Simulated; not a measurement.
Starting geometry of a relaxation of a model of amorphous C12Sb12Se36, as a machine-learned potential (CHGNet) left it. It is a model cell: composition and starting density were chosen by hand, and all elements were melted together.

```yaml
crystal:
  lattice:
    - [11.83689, 0.00000, 0.00000]
    - [0.00000, 11.83689, 0.00000]
    - [0.00000, 0.00000, 11.83689]
  atoms:
    - { symbol: C, position: [0.41994, 0.71054, 0.81306] }
    - { symbol: C, position: [0.47586, 0.54451, 0.94468] }
    - { symbol: C, position: [0.12203, 0.41545, 0.31788] }
    - { symbol: C, position: [0.41801, 0.51079, 0.84907] }
    - { symbol: C, position: [0.09837, 0.32167, 0.25482] }
    - { symbol: C, position: [0.39085, 0.60152, 0.77443] }
    - { symbol: C, position: [0.61959, 0.77674, 0.23644] }
    - { symbol: C, position: [0.81364, 0.04958, 0.34677] }
    - { symbol: C, position: [0.71957, 0.76040, 0.18329] }
    - { symbol: C, position: [0.40469, 0.81772, 0.76421] }
    - { symbol: C, position: [0.63916, 0.44138, 0.45260] }
    - { symbol: C, position: [0.91862, 0.09391, 0.83664] }
    - { symbol: Sb, position: [0.70290, 0.29882, 0.80942] }
    - { symbol: Sb, position: [0.31949, 0.03987, 0.97416] }
    - { symbol: Sb, position: [0.33983, 0.02135, 0.57271] }
    - { symbol: Sb, position: [0.46224, 0.87493, 0.23830] }
    - { symbol: Sb, position: [0.96290, 0.52132, 0.05012] }
    - { symbol: Sb, position: [0.92819, 0.80468, 0.86403] }
    - { symbol: Sb, position: [0.84501, 0.57755, 0.61927] }
    - { symbol: Sb, position: [0.17457, 0.15856, 0.28041] }
    - { symbol: Sb, position: [0.62915, 0.17724, 0.46006] }
    - { symbol: Sb, position: [0.33201, 0.35118, 0.84849] }
    - { symbol: Sb, position: [0.12588, 0.71798, 0.31607] }
    - { symbol: Sb, position: [0.03025, 0.30727, 0.66800] }
    - { symbol: Se, position: [0.81380, 0.25084, 0.61350] }
    - { symbol: Se, position: [0.61777, 0.49605, 0.59736] }
    - { symbol: Se, position: [0.51404, 0.37112, 0.38863] }
    - { symbol: Se, position: [0.28775, 0.38265, 0.62979] }
    - { symbol: Se, position: [0.32048, 0.58470, 0.63175] }
    - { symbol: Se, position: [0.48829, 0.70404, 0.96041] }
    - { symbol: Se, position: [0.23683, 0.52313, 0.28072] }
    - { symbol: Se, position: [0.56716, 0.71002, 0.36537] }
    - { symbol: Se, position: [0.27987, 0.84006, 0.40975] }
    - { symbol: Se, position: [0.93436, 0.46096, 0.80668] }
    - { symbol: Se, position: [0.05342, 0.16962, 0.85794] }
    - { symbol: Se, position: [0.51591, 0.89994, 0.69099] }
    - { symbol: Se, position: [0.13856, 0.96142, 0.09800] }
    - { symbol: Se, position: [0.72754, 0.14220, 0.25447] }
    - { symbol: Se, position: [0.75134, 0.71326, 0.77441] }
    - { symbol: Se, position: [0.51923, 0.99674, 0.05485] }
    - { symbol: Se, position: [0.72370, 0.45657, 0.00049] }
    - { symbol: Se, position: [0.79072, 0.11739, 0.92333] }
    - { symbol: Se, position: [0.43769, 0.08271, 0.37659] }
    - { symbol: Se, position: [0.53218, 0.45180, 0.06277] }
    - { symbol: Se, position: [0.16014, 0.49045, 0.96721] }
    - { symbol: Se, position: [0.15997, 0.76170, 0.09401] }
    - { symbol: Se, position: [0.05351, 0.44533, 0.45889] }
    - { symbol: Se, position: [0.26592, 0.89598, 0.77633] }
    - { symbol: Se, position: [0.91449, 0.98482, 0.72325] }
    - { symbol: Se, position: [0.77524, 0.84277, 0.05968] }
    - { symbol: Se, position: [0.96967, 0.74160, 0.51316] }
    - { symbol: Se, position: [0.05378, 0.70407, 0.69466] }
    - { symbol: Se, position: [0.73461, 0.96818, 0.45536] }
    - { symbol: Se, position: [0.16063, 0.14482, 0.52768] }
    - { symbol: Se, position: [0.96580, 0.02938, 0.33604] }
    - { symbol: Se, position: [0.31292, 0.21494, 0.11150] }
    - { symbol: Se, position: [0.76536, 0.44781, 0.36675] }
    - { symbol: Se, position: [0.83229, 0.65158, 0.22155] }
    - { symbol: Se, position: [0.98097, 0.31383, 0.14875] }
    - { symbol: Se, position: [0.49670, 0.21369, 0.77198] }
```

Computed with PBE-D3(BJ), scalar-relativistic without spin-orbit coupling, PAW (unnamed code default set, large-core Se) (plane waves to 420 eV). Sampling: one k-point at (1/4, 1/4, 1/4); Fermi-Dirac width 0.05 eV; no spin polarisation. The cell may change its volume and shape.

Cut-offs for bonds: C-C 1.68 Å, C-Sb 2.42 Å, C-Se 2.14 Å, Sb-Sb 3.34 Å, Sb-Se 2.90 Å, Se-Se 2.76 Å.

Question: What does the relaxation do?

Answer: The energy falls by 142 meV/atom in 65 steps, and the largest force component goes from 1.88 to 0.028 eV/Å. The calculation finished and met its thresholds. The volume changes by -6.9 %, to 1544.4 Å³ (the energy change holds a step of up to some meV/atom where a fresh plane-wave basis is taken at the new cell). Stress components of up to 0.0 GPa stay. Mean coordination at one set of cut-offs (metal atoms count anions alone where O, N, F or Cl are present): C 3.00 to 3.00, Sb 3.00 to 3.17, Se 1.72 to 1.94. A later run seeded with moments lost them.

Question: Which 12 atoms move most, and how (Å, apart from the cell's own change and a common shift)?

Answer: 
```csv
atom,dx,dy,dz
Se55,-1.01,0.12,-2.48
Se49,1.76,0.13,1.86
Se57,-2.13,1.20,0.09
Se35,0.53,-0.50,-2.11
Se50,-1.90,0.40,-0.24
Se42,0.69,-0.37,-1.73
Se54,-0.72,0.00,-1.73
Sb20,-0.81,0.88,-1.44
Se47,0.36,1.66,-0.52
Se53,1.55,0.04,-0.66
Se59,-0.82,1.17,0.71
Sb21,1.21,-0.73,0.63
```
